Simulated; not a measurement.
```
TiO2
1.0
    4.64344     0.00000     0.00000
    0.00000     4.64344     0.00000
    0.00000     0.00000     2.96380
Ti O
2 4
Direct
  0.00000   0.00000   0.00000
  0.50000   0.50000   0.50000
  0.30513   0.30513   0.00000
  0.80513   0.19487   0.50000
  0.19487   0.80513   0.50000
  0.69487   0.69487   0.00000
```

Another polymorph of this substance is known too; which is more stable was not tested here. Dynamical quadrupoles are not included in the interpolation of the phonons between the solved wave vectors.

Is this relaxed cell dynamically stable according to harmonic phonons (finite displacements on a 4×4×6 mesh, PBE functional, plane-wave PAW, k mesh 4×4×12)? If not, where is the strongest instability?

No. The softest mode is 110i cm⁻¹ at q = (0.000, 0.000, 0.000) in fractions of the reciprocal vectors of this cell, and 70 of the 96 wave vectors of the mesh carry a mode beyond 15i cm⁻¹.
